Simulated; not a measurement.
# A computed series for Au: response to strain

Consider Au in the fcc (Cu type) structure (space group Fm-3m, No. 225; a = 4.1579 Å; relaxed with 0.1 eV smearing). Axes: x, y, z lie along the cube axes.

Strains are applied to the cell and any free atomic positions relax.

Level of theory: PBE, PAW, cutoff 420 eV, spin-orbit coupling left out.

Candidates:
(a) uniaxial strain ε_zz = −2.50 %
(b) uniaxial strain ε_zz = −1.50 %
(c) uniaxial strain ε_zz = −0.50 %

Notes on the quantities. energy relative to the base: free energy F.

Q: Order them by energy relative to the base, lowest first.

A: (c) uniaxial strain ε_zz = −0.50 % (+0.2 meV/atom), (b) uniaxial strain ε_zz = −1.50 % (+2.0 meV/atom), (a) uniaxial strain ε_zz = −2.50 % (+5.6 meV/atom)

No phonon test of stability was made.
